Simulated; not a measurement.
Base system: Mg2Si (space group Fm-3m, No. 225; a = 6.338 Å).

One thing is altered: cell and atoms relaxed at a pressure of 15 GPa.

Method: Kohn–Sham DFT with the r2SCAN functional, run with PAW and 500 eV plane waves, scalar-relativistic without spin-orbit coupling.

Base, band edges from the VBM (valence, conduction): X -2.04, 0.45; W -2.74, 2.97; L -0.74, 1.76; Γ 0.00, 2.50; K -1.70, 1.01; U -1.70, 1.01 eV.

**Question.** Give the band edges at the high-symmetry points of the new zone, measured from its valence-band maximum.

**Answer.** 
| point | valence edge (eV) | conduction edge (eV) |
|---|---|---|
| Γ | 0.00 | 3.14 |
| X | -2.28 | 0.20 |
| U | -1.90 | 1.03 |
| K | -1.90 | 1.03 |
| L | -0.79 | 2.53 |
| W | -3.18 | 3.05 |

The gap is 0.20 eV, indirect, Γ → X.

Load acts through the strain it causes; cell and atoms are relaxed under it. Stability against distortions was not tested. Competing high-pressure phases were not computed. The zero or small gap of Mg2Si under pressure 15 GPa can change with the level of theory.
